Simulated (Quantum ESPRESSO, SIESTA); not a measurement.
## Equation of state of AlB2-type HfB2 (space group 191): energy against volume (SIESTA, LDA)

```
HfB2
1.0
    3.01788     0.00000     0.00000
   -1.50894     2.61356     0.00000
    0.00000     0.00000     3.34465
Hf B
1 2
Direct
  0.00000   0.00000   0.00000
  0.66667   0.33333   0.50000
  0.33333   0.66667   0.50000
```

Method: LDA PW92, numerical atomic orbitals DZP, PseudoDojo LDA standard norm-conserving potentials (rewritten from UPF to PSML) (SIESTA). Settings: XC.functional = LDA; XC.authors = PW92; potentials = PseudoDojo LDA standard; PAO.BasisSize = DZP; PAO.EnergyShift = 0.005 Ry; MeshCutoff = 455 Ry; kgrid.MonkhorstPack = 22 22 17; OccupationFunction = FD; ElectronicTemperature = 50 meV; MaxSCFIterations = 150; SCF.Mixer.Method = Pulay; SCF.Mixer.Weight = 0.2; SCF.Mixer.History = 8; SCF.DM.Tolerance = 1.0E-05. The cell above is the first row's. The rows scale it uniformly. In all rows fractional positions and the k mesh are held. E is the free energy at the stated smearing, counted from the lowest row.

```
V (Å^3/atom)  E (meV/atom)
------------  ------------
8.794                51.36
8.985                26.08
9.176                 9.70
9.367                 1.29
9.558                 0.00
9.749                 5.24
9.941                16.39
10.132               32.85
10.323                   ?
```

Problem. Using the third-order Birch-Murnaghan form, a cubic in V^(-2/3), estimate the missing E at V = 10.323 from the other rows, showing the fit.

Solution. With u = V^(-2/3) - 0.224, the rows have u = 0.010716, 0.007378, 0.004156, 0.001043, -0.001965, -0.004874, -0.007705, -0.010432. Least squares gives E = 0.055 + 762.03·u + 374906·u² + 60316·u³. Residuals (row less fit): 0.013, -0.029, -0.002, 0.032, -0.005, 0.000, -0.023, 0.013; standard error 0.027 (degrees of freedom: 4). Its minimum lies at u = -0.001017, so V0 = (0.222983)^(-3/2) = 9.497. There d²E/du² = 749400 and d³E/du³ = 361900, so B0 = (4/9) × 9.497^(-7/3) × 749400 × 0.160218 = 279 GPa (the last factor turns the table's units into GPa), and B0' = 4 + (2/3) × 0.222983 × (361900)/749400 = 4.1. The program's pressures in the fitted runs (not shown) pass through zero at V = 9.50, 0.00 % from this V0. At the withheld row, u = -0.013074, so E = 0.055 + 762.03 × (-0.013074) + 374906 × (-0.013074)² + 60316 × (-0.013074)³ = 54.040 meV/atom. The calculation gives 54.17 meV/atom, 0.130 meV/atom above the prediction (0.2 % of the range of E in the table). The row lies outside the fitted rows, so this is an extrapolation. From the scatter of the fitted rows alone, a prediction at this place has a standard error of 0.064 meV/atom, so the miss is 2.0 times that.

Carrying the step between the two nearest rows on in a straight line would have given 49.31, off by 4.86; series whose last step already gives the withheld value aren't shown. The scan was laid around a cell of about the measured size, scaled by a guess for this functional; axis ratios and inner coordinates come from that cell. The runs keep the symmetry of the cell, so they don't test it for distortions. A plane-wave scan with LDA in the PZ parametrisation (Quantum ESPRESSO, GBRV) gives V0 = 9.56 Å^3/atom and B0 = 276 GPa; a Birch-Murnaghan fit to all rows here lies -0.7 % from it in V0 and 1 % in B0; the two differ in basis, potentials and parametrisation of the LDA, and may differ in mesh. Values carry the incompleteness of an atom-centred basis. Spin-orbit coupling is off. The shape of the cell and the inner coordinates aren't relaxed, so V0 and B0 belong to this uniform scaling; a relaxed crystal lies no higher in energy and is usually softer. Cutoffs and mesh are single choices, not tested for convergence of this quantity. Series with a scatter that would blur these digits, or in which a gap closes, are not shown. Nor are scans whose minimum lies at an end fitted in this form.
